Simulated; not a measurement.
**A computed series for Cs2AgBiBr6: response to strain**

The reference is Cs₂AgBiBr₆ (space group Fm-3m, No. 225; a = 10.996 Å). Axes: x, y, z lie along the cube axes.

Strains are applied to the cell and any free atomic positions relax; under biaxial strain the out-of-plane vector relaxes too.

The values are results of LDA, no spin-orbit coupling, not measurements.

Notes on the quantities. in-plane stress: mean in-plane stress (compression positive); energy relative to the base: free energy F.

```csv
case,shortest interatomic distance,band gap,smallest direct gap,in-plane stress,energy relative to the base
base,2.689 Å,0.94 eV,2.20 eV,–,0 meV/atom
"biaxial strain −2.50 %, plane normal [111], relaxed out of plane",2.672 Å,0.88 eV,2.16 eV,+0.9 GPa,+4.8 meV/atom
"biaxial strain −1.88 %, plane normal [111], relaxed out of plane",2.676 Å,0.90 eV,2.18 eV,+0.7 GPa,+2.7 meV/atom
"biaxial strain −1.25 %, plane normal [111], relaxed out of plane",2.680 Å,0.91 eV,2.19 eV,+0.5 GPa,+1.2 meV/atom
"biaxial strain −0.63 %, plane normal [111], relaxed out of plane",2.684 Å,0.93 eV,2.19 eV,+0.2 GPa,+0.3 meV/atom
```

With Bi present, leaving out spin-orbit coupling can change the band edges. No phonon test of stability was made.
